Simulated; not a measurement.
Subject: the energy of cell A over CoSi2 (Fm-3m) and Si (diamond). Reaction: 4 CoSi2 (Fm-3m) + 16 Si (diamond) → cell A. Negative: the products are lower in energy. The value is per atom of the right-hand side.

Cell A: a periodic stack of composition Co4Si24, 3.09 g/cm³, strained in plane, with a, b and their angle held at those of Si (diamond, Fd-3m); spin state with PBE: no moments, k-point mesh 9×9×1.
```xyz
28
Lattice="3.8679 0.0000 0.0000 -1.9339 3.3497 0.0002 0.0000 2.2348 37.7821" Properties=species:S:1:pos:R:3 pbc="T T T"
Si     0.0000     0.0003    -0.0860
Si     0.0000     2.2334     0.6950
Si     0.0000     2.2335     3.0638
Si     1.9339     1.1169     3.8512
Si     1.9339     1.1170     6.2201
Si     1.9339     3.3501     7.0093
Si     1.9339     3.3501     9.3781
Si     0.0000     2.2336    10.1677
Si     0.0000     2.2337    12.5364
Si     1.9339     1.1171    13.3260
Si     1.9339     1.1172    15.6948
Si     1.9339     3.3502    16.4840
Si     1.9339     3.3504    18.8529
Si     0.0000     2.2338    19.6403
Si     0.0000     2.2339    22.0090
Si     0.0000     4.4669    22.7901
Si     0.0000     4.4676    25.1664
Co     1.9339     3.3510    25.7800
Si     0.0000     2.2344    26.3847
Si     1.9339     3.3512    28.0501
Co     0.0000     2.2346    28.7046
Si     0.0000     4.4676    29.4612
Si     0.0000     2.2345    31.0250
Co     0.0000     4.4675    31.7816
Si     1.9339     3.3509    32.4361
Si     0.0000     4.4677    34.1014
Co     1.9339     3.3511    34.7062
Si     0.0000     2.2345    35.3198
```

Reference: CoSi2 (Fm-3m), 3 atoms in the cell; spin state with PBE: no moments, k-point mesh 12×12×12 on the run's own vectors. Conventional cell: a = b = c = 5.360 Å, α = β = γ = 90.00°.

Reference: Si (diamond, Fd-3m), 2 atoms in the cell, the relaxed perfect crystal repeated, atoms not moved again, k-point mesh 9×9×9 on the run's own vectors.

All numbers come from an electronic-structure code, plane waves with PAW, the program's default PAW set, cutoff 420 eV, 500 eV for r2SCAN. The structures are at rest with PBE, within the held lattices; other levels are single points on them. Neutral cells; Fermi-Dirac smearing of at most 0.05 eV in the solids, energies taken to zero width. The lattices are those relaxed with PBE or held as stated, so at other levels the solids can be strained, which adds to the spread. Larger cells are relaxed from a start prepared with the learned potential CHGNet till forces fall under 0.03 eV/Å, which some starts already meet. A dispersion term (D3(BJ), or D4 for r2SCAN) was computed beside these levels and is taken off wherever the name lacks it. The PAW files were made for PBE and serve at the other functionals too. Space groups of crystals are read within 0.01 Å. No zero-point or thermal terms. No structure search was made; lower ones may exist. Values are for these cell sizes. Cell A has symmetry R-3m within 0.02 Å and got no random move, so less symmetric positions, which may lie lower, weren't tried.

Problem. Estimate the value that PBE returns for this input.

Solution. 50 meV/atom, for 4 CoSi2 (Fm-3m) + 16 Si (diamond) → cell A.

Problem. What do the other levels give, and how wide is the spread?

Solution. 
| Method | value (meV/atom) | less PBE |
|---|---|---|
| r2SCAN | 56 | 6 |

The levels shown span only 6 meV/atom, too little to tell them apart.
